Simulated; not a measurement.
Consider Mg2Ge in the anti-fluorite structure (space group Fm-3m, No. 225; a = 6.364 Å).

The values are results of PBEsol, scalar-relativistic without spin-orbit coupling, earlier PAW set, not measurements.

Before the change:

The band gap comes out as 0.08 eV.

It is then changed as follows: every lattice vector is shortened by 1.25 %, atoms relaxed at fixed cell.

Q: Estimate the effect on the band gap.

A: The band gap shrinks to about 0.05 eV (base: 0.08 eV). It stays indirect, from Γ to X.

The starting cell is relaxed at zero pressure; only the shortened one is strained. No phonon test of stability was made. The final runs are not spin-polarised. A small gap of Mg2Ge can be the functional's error rather than a property of the material.
